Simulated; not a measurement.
Consider ZrC in the rock salt structure (space group Fm-3m, No. 225; relaxed with 0.1 eV smearing).

```xyz
2
Lattice="0.0000 2.3544 2.3544 2.3544 0.0000 2.3544 2.3544 2.3544 0.0000" Properties=species:S:1:pos:R:3 pbc="T T T"
Zr     0.0000     0.0000     0.0000
C      2.3544     2.3544     2.3544
```

Cartesian axes are those of the cell as printed.

Method: PBE (plane waves to 420 eV, PAW, no spin-orbit coupling).

Strains are applied to the cell and any free atomic positions relax; under biaxial strain the out-of-plane vector relaxes too.

One change was made to it. Results:

The pressure (mean of the normal stresses, compression positive) goes from zero to 7.1 GPa; the volume per atom falls by 0.39 Å³ (13.05 Å³ → 12.66 Å³).

**Question.** What was done to the base?
A. biaxial strain −2.08 %, plane normal [111], relaxed out of plane
B. biaxial strain +2.08 %, plane normal [111], relaxed out of plane
C. biaxial strain +0.42 %, plane normal [111], relaxed out of plane
D. biaxial strain −1.25 %, plane normal [111], relaxed out of plane

**Answer.** A, biaxial strain −2.08 %, plane normal [111], relaxed out of plane. For comparison, the pressure in the other runs: biaxial strain −1.25 %, plane normal [111], relaxed out of plane gives 4.2 GPa; biaxial strain +2.08 %, plane normal [111], relaxed out of plane gives -6.2 GPa; biaxial strain +0.42 %, plane normal [111], relaxed out of plane gives -1.3 GPa.

Whether these cells are dynamically stable was not tested. The final runs are not spin-polarised.

The program is a quantum-chemistry and plane-wave code.
